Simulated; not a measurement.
The parent structure is Y in the hcp (Mg type) structure (space group P6_3/mmc, No. 194; a = 3.656 Å, c = 5.679 Å). Axes: x lies along a and z along c of the hexagonal cell.

Calculations: PBE (PAW; 420 eV plane waves; no spin-orbit coupling), earlier PAW set.

Base values:

The shortest interatomic distance is 3.538 Å.

Modification: a free-standing slab of 5 layers (5 atoms, 1 a layer) is cut normal to the z axis, with 15 Å of vacuum and the in-plane cell held at bulk.

Task: What happens to the change of the spacing d23 from its bulk value of 2.839 Å?

Result: The change of the spacing d23 from its bulk value of 2.839 Å comes out as +1.0 %.

Task: How does this affect the excess energy per area of both faces?

Result: The excess energy per area of both faces (slab less bulk energy over the cell's area: twice a surface energy) is 2.0 J/m² (uncertain by up to 0.07 J/m²).

Task: Predict the new shortest interatomic distance.

Result: The shortest interatomic distance drops by 0.060 Å to 3.478 Å.

Task: Estimate the effect on the change of the spacing d12 from its bulk value of 2.839 Å.

Result: The change of the spacing d12 from its bulk value of 2.839 Å amounts to -2.7 %.

Slab and bulk use different k-meshes, which limits the precision of the excess energy. No phonon test of stability was made. The final runs are not spin-polarised.
